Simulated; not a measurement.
zinc blende AlN, (110) cell, strained to SiC +2.0% (AlN held in this type, which need not be the stable form; held in plane at the lattice of SiC strained by +2 %): strain +1.46 and +1.46 % in plane, -0.64 % along the normal after relaxing.

```xyz
4
Lattice="3.1590 0.0000 0.0000 0.0000 4.4674 0.0000 0.0000 0.0000 3.0937" Properties=species:S:1:pos:R:3 pbc="T T T"
Al     0.0000     0.0055     0.0000
N      1.5795     1.1113     0.0000
Al     1.5795     2.2392     1.5468
N      0.0000     3.3450     1.5468
```

Methods: PBE (plane waves to 420 eV, PAW); r2SCAN (plane waves to 500 eV, PAW); HSE06 (plane waves to 420 eV, PAW). Geometries and values that name no level are of the first. Scalar-relativistic, without spin–orbit coupling; PBE gaps are too small against experiment. Its k-point mesh 10×7×10, Fermi–Dirac width 0.01 eV. HSE06 ran on meshes of its own (6×5×7); its edges and gaps are taken over the mesh and over extra points off it, mostly where PBE has its edges.

All levels ran on one geometry.

```json
[
 {"level": "PBE", "mesh": "10×7×10", "gap (eV)": "3.18", "valence edge over the mean potential (eV)": "3.38", "conduction edge (eV)": "6.56"},
 {"level": "r2SCAN", "mesh": "10×7×10", "gap (eV)": "3.78", "valence edge over the mean potential (eV)": "3.12", "conduction edge (eV)": "6.90"},
 {"level": "HSE06", "mesh": "6×5×7", "gap (eV)": "…", "valence edge over the mean potential (eV)": "…", "conduction edge (eV)": "…"}
]
```

Question: What belongs in the gaps?

Answer: 
- HSE06, gap (eV): 4.39
- HSE06, valence edge over the mean potential (eV): 2.45
- HSE06, conduction edge (eV): 6.84
